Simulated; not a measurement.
A structure of (ZnS)1/(CdS)5 wurtzite (10-10) superlattice on ZnS (ZnS held in this type, which need not be the stable form) off equilibrium:

```
CELL_PARAMETERS angstrom
      3.84516     0.00000     0.00000
      0.00000     6.30568     0.00000
      0.00000     0.00000    22.57406
ATOMIC_POSITIONS crystal
  Zn 0.00000 0.00000 0.00000
  S  0.00000 0.37600 0.00000
  Zn 0.50000 0.50000 0.04917
  S  0.50000 0.87600 0.04917
  Cd 0.50000 0.00000 0.15517
  S  0.50000 0.37600 0.15517
  Cd 0.00000 0.50000 0.21200
  S  0.00000 0.87600 0.21200
  Cd 0.00000 0.00000 0.32567
  S  0.00000 0.37600 0.32567
  Cd 0.50000 0.50000 0.38250
  S  0.50000 0.87600 0.38250
  Cd 0.50000 0.00000 0.49617
  S  0.50000 0.37600 0.49617
  Cd 0.00000 0.50000 0.55300
  S  0.00000 0.87600 0.55300
  Cd 0.00000 0.00000 0.66667
  S  0.00000 0.37600 0.66667
  Cd 0.50000 0.50000 0.72350
  S  0.50000 0.87600 0.72350
  Cd 0.50000 0.00000 0.83716
  S  0.50000 0.37600 0.83716
  Cd 0.00000 0.50000 0.89400
  S  0.00000 0.87600 0.89400
```

Calculation: PBE (plane waves to 420 eV, PAW). Spin–orbit coupling is left out. Its k-point mesh 6×4×1, Fermi–Dirac width 0.01 eV.

Problem. What forces act on the atoms (eV/Å, in the order given), and what is the pressure?

Solution. 
```csv
atom,Fx,Fy,Fz
Zn1,0.000,-0.018,-0.347
S2,0.000,-0.329,0.510
Zn3,0.000,-0.018,0.347
S4,0.000,-0.329,-0.510
Cd5,0.000,-0.655,-0.292
S6,0.000,0.916,-1.242
Cd7,0.000,-0.686,0.798
S8,0.000,0.780,1.115
Cd9,0.000,-0.754,-0.799
S10,0.000,0.737,-1.015
Cd11,0.000,-0.726,0.783
S12,0.000,0.736,1.004
Cd13,0.000,-0.736,-0.781
S14,0.000,0.735,-0.998
Cd15,0.000,-0.736,0.781
S16,0.000,0.735,0.998
Cd17,0.000,-0.726,-0.783
S18,0.000,0.736,-1.004
Cd19,0.000,-0.754,0.799
S20,0.000,0.737,1.015
Cd21,0.000,-0.686,-0.798
S22,0.000,0.780,-1.115
Cd23,0.000,-0.655,0.292
S24,0.000,0.916,1.242
```

Pressure: 7.66 GPa.
